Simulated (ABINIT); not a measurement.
**Worked example: self-consistent single point of Sn₃Bi (Fm-3m, 4 atoms in the cell) in ABINIT**

Method: PBEsol, norm-conserving pseudopotentials (PseudoDojo nc-sr-04 PBEsol standard) (plane waves; ABINIT).

Input:

```
# Sn3Bi, PseudoDojo nc-sr-04 PBEsol standard
pp_dirpath "./"
pseudos "Sn.upf, Bi.upf"
acell 3*1.0 Angstrom
rprim
        -0.0000000000    3.9383120000    3.9383120000
         3.9383120000    0.0000000000    3.9383120000
         3.9383120000    3.9383120000    0.0000000000
natom 4
ntypat 2
znucl 50 83
typat 1 1 1 2
xred
         0.0000000000    0.0000000000    0.0000000000
         0.2500000000    0.2500000000    0.2500000000
         0.7500000000    0.7500000000    0.7500000000
         0.5000000000    0.5000000000    0.5000000000
ecut 36 Ha
ixc -116133
occopt 3
tsmear 0.00367493
nband 37
kptopt 1
ngkpt 4 4 4
nshiftk 1
shiftk 0 0 0
nstep 80
tolvrs 1.0e-12
prtwf 0
prtden 0
enunit 1
```

The program printed (abridged):

```
 Symmetries : space group Fm -3 m (#225); Bravais cF (face-center cubic)

 -outvars: echo values of preprocessed input variables --------
            acell      1.8897261329E+00  1.8897261329E+00  1.8897261329E+00 Bohr
             ecut      3.60000000E+01 Hartree
           enunit           1
              ixc     -116133
         kptrlatt        4    0    0      0    4    0      0    0    4
          kptrlen      4.21001823E+01
            natom           4
            nband          37
            ngfft          60      60      60
             nkpt           8
            nstep          80
             nsym          48
           ntypat           2
           occopt           3
            rprim     -0.0000000000E+00  3.9383120000E+00  3.9383120000E+00
                       3.9383120000E+00  0.0000000000E+00  3.9383120000E+00
                       3.9383120000E+00  3.9383120000E+00  0.0000000000E+00
          spgroup         225
           tolvrs      1.00000000E-12
           tsmear      3.67493000E-03 Hartree
            typat      1  1  1  2
             xred      0.0000000000E+00  0.0000000000E+00  0.0000000000E+00
                       2.5000000000E-01  2.5000000000E-01  2.5000000000E-01
                       7.5000000000E-01  7.5000000000E-01  7.5000000000E-01
                       5.0000000000E-01  5.0000000000E-01  5.0000000000E-01
            znucl       50.00000   83.00000

== DATASET  1 ==================================================================

 Real(R)+Recip(G) space primitive vectors, cartesian coordinates (Bohr,Bohr^-1):
 R(1)=  0.0000000  7.4423311  7.4423311  G(1)= -0.0671833  0.0671833  0.0671833
 R(2)=  7.4423311  0.0000000  7.4423311  G(2)=  0.0671833 -0.0671833  0.0671833
 R(3)=  7.4423311  7.4423311  0.0000000  G(3)=  0.0671833  0.0671833 -0.0671833
 Unit cell volume ucvol=  8.2443602E+02 bohr^3
 Angles (23,13,12)=  6.00000000E+01  6.00000000E+01  6.00000000E+01 degrees

 getcut: wavevector=  0.0000  0.0000  0.0000  ngfft=  60  60  60
         ecut(hartree)=     36.000   => boxcut(ratio)=   2.11062

12 -116133 3 -1 1630                          pspcod,pspxc,lmax,lloc,mmax
     nproj     2     2     2     2

12 -116133 3 -1 1474                          pspcod,pspxc,lmax,lloc,mmax
     nproj     2     2     2     2

   1.18589515E+04                                ecore*ucvol(ha*bohr**3)

_setup2: Arith. and geom. avg. npw (full set) are    8505.516    8505.494

--- !BeginCycle
solver: {iscf: 7, nstep: 80, nline: 4, wfoptalg: 0, }
tolerances: {tolvrs: 1.00E-12, }
...

     iter   Etot(hartree)      deltaE(h)  residm     vres2
 ETOT  1  -316.31044982850    -3.163E+02 5.606E-01 8.367E+00
 ETOT  2  -317.63659926749    -1.326E+00 7.894E-03 1.219E+01
 ETOT  3  -317.63787026427    -1.271E-03 8.407E-04 2.067E+00
 ETOT  4  -317.63810706535    -2.368E-04 2.711E-04 5.158E-03
 ETOT  5  -317.63810747046    -4.051E-07 3.108E-04 6.833E-04
 ETOT  6  -317.63810758099    -1.105E-07 1.794E-04 4.260E-06
 ETOT  7  -317.63810758151    -5.169E-10 1.987E-04 6.602E-07
 ETOT  8  -317.63810758159    -7.827E-11 1.163E-04 2.853E-09
 ETOT  9  -317.63810758160    -1.000E-11 1.110E-04 2.927E-11
 ETOT 10  -317.63810758160    -6.480E-12 7.032E-05 7.706E-13

 At SCF step   10       vres2   =  7.71E-13 < tolvrs=  1.00E-12 =>converged.

 Cartesian components of stress tensor (hartree/bohr^3)
  sigma(1 1)=  1.94835891E-04  sigma(3 2)=  0.00000000E+00
  sigma(2 2)=  1.94835891E-04  sigma(3 1)=  0.00000000E+00
  sigma(3 3)=  1.94835891E-04  sigma(2 1)=  0.00000000E+00

 ----iterations are completed or convergence reached----

 reduced coordinates (array xred) for    4 atoms
       0.000000000000      0.000000000000      0.000000000000
       0.250000000000      0.250000000000      0.250000000000
       0.750000000000      0.750000000000      0.750000000000
       0.500000000000      0.500000000000      0.500000000000
 cartesian forces (eV/Angstrom) at end:
    1     -0.00000000000000     0.00000000000000     0.00000000000000
    2     -0.00000000000000    -0.00000000000000     0.00000000000000
    3      0.00000000000000    -0.00000000000000    -0.00000000000000
    4     -0.00000000000000     0.00000000000000     0.00000000000000
 frms,max,avg= 4.1637788E-29 1.0605877E-28   0.000E+00  0.000E+00  0.000E+00 e/A
 length scales=  1.889726132886  1.889726132886  1.889726132886 bohr
              =  1.000000000000  1.000000000000  1.000000000000 angstroms
 Fermi (or HOMO) energy (eV) =   3.26800   Average Vxc (eV)= -10.36363
 Eigenvalues (   eV  ) for nkpt=   8  k points:
 kpt#   1, nband= 37, wtk=  0.01563, kpt=  0.0000  0.0000  0.0000 (reduced coord)
 -19.64563  -19.64563  -19.64563  -19.63794  -19.63794  -18.33578  -18.33578  -18.33075
 -18.33075  -18.33075  -18.31194  -18.31194  -18.31194  -18.27026  -18.27026  -18.24546
 -18.24546  -18.22866  -18.22866  -18.22866   -8.66632   -4.52794   -2.26109   -0.58586
   1.29621    1.29621    1.29621    1.87032    1.87032    1.87032    2.52165    2.52165
   2.52165    6.92716    6.92716    9.65824    9.65824
 prteigrs : prtvol=0 or 1, do not print more k-points.

--- !EnergyTerms
comment             : Components of total free energy in Hartree
kinetic             :  1.79597490159824E+02
hartree             :  6.82345711771346E+01
xc                  : -8.66450851169899E+01
Ewald energy        : -1.98684387322585E+02
psp_core            :  1.43843198882909E+01
local_psp           : -1.61988434426201E+02
non_local_psp       : -1.32532439466500E+02
internal            : -3.17633965107026E+02
'-kT*entropy'       : -4.14247457796442E-03
total_energy        : -3.17638107581604E+02
total_energy_eV     : -8.64337247396701E+03
band_energy         : -2.83757150971778E+01
...

-Cartesian components of stress tensor (GPa)         [Pressure= -5.7323E+00 GPa]
- sigma(1 1)=  5.73226885E+00  sigma(3 2)=  0.00000000E+00
- sigma(2 2)=  5.73226885E+00  sigma(3 1)=  0.00000000E+00
- sigma(3 3)=  5.73226885E+00  sigma(2 1)=  0.00000000E+00

 Calculation completed.
```

The run converged in 10 iterations.

The starting cell comes from a database of computed structures (which also holds hypothetical and non-ambient phases and stackings), without a prior relaxation at this level. Its lattice was rescaled by a random factor within 2.5 % of one. With a pressure of about -6 GPa the cell is away from its equilibrium volume at this level.

Cost on one core of a shared machine: roughly 3 min.
